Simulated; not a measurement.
A computed series for Sr: response to strain

The reference is Sr in the fcc (Cu type) structure (space group Fm-3m, No. 225; relaxed with 0.1 eV smearing).

```
Sr
1.0
    0.00000     3.05239     3.05239
    3.05239     0.00000     3.05239
    3.05239     3.05239     0.00000
Sr
1
Cartesian
  0.00000   0.00000   0.00000
```

Strains are applied to the cell and any free atomic positions relax.

Method: DFT with r2SCAN, PAW potentials and a 500 eV plane-wave cutoff, no spin-orbit coupling, earlier PAW set.

```tsv
isotropic strain (%)	pressure (GPa)
-4.65	2.1
-4.41	2.0
0	0.0
0.65	?
1.14	-0.4
2.51	-0.8
3.93	-1.2
```

Problem. Fit P = P₀ − Bδ + Cδ² with δ = (1 + ε)³ − 1 to the rows shown and predict the withheld row.

Solution. Least squares on the printed values gives P₀ = 0.0 GPa, B = 12.7 GPa, C = 23.3 GPa (largest residual 0.0 GPa); this predicts -0.2 GPa, and the run gives -0.2 GPa, in agreement.

No phonon test of stability was made.
